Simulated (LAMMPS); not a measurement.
One boundary with several potentials: a symmetric tilt boundary about [11-2] in Ni (fcc), boundary plane (5-12) of one grain on (-152) of the other, Σ5.

Models:
- EAM-type CuNi.eam.alloy: classical force field (static), pair style eam/alloy, file CuNi.eam.alloy (LAMMPS); Onat and Durukanoglu, J Phys Cond Matt, 26, 035404 (2014)
- EAM-type NiAlH_jea.eam.alloy: classical force field (static), pair style eam/alloy, file NiAlH_jea.eam.alloy (LAMMPS); Moody and Baskes, Modell Sim Mater Sci Eng, 3, 289-307 (1995)
- EAM-type smf7: classical force field (static), pair style eam, the elements' _smf7.eam files (smf7) (LAMMPS); Foiles, Phys Rev B 32, 7685 (1985)
- EAM-type universal-3 set of Foiles, Baskes and Daw: classical force field (static), pair style eam, the elements' _u3.eam files (universal-3 set of Foiles, Baskes and Daw) (LAMMPS); Foiles et al, Phys Rev B, 33, 7983 (1986)

```json
[
 {"potential": "EAM-type CuNi.eam.alloy", "energy": "0.939 J/m²", "excess volume": "0.27 Å", "lattice constant": "3.520 Å"},
 {"potential": "EAM-type NiAlH_jea.eam.alloy", "energy": "0.904 J/m²", "excess volume": "0.35 Å", "lattice constant": "3.520 Å"},
 {"potential": "EAM-type smf7", "energy": "1.14 J/m²", "excess volume": "0.30 Å", "lattice constant": "3.520 Å"},
 {"potential": "EAM-type universal-3 set of Foiles, Baskes and Daw", "energy": "1.06 J/m²", "excess volume": "0.31 Å", "lattice constant": "3.520 Å"}
]
```
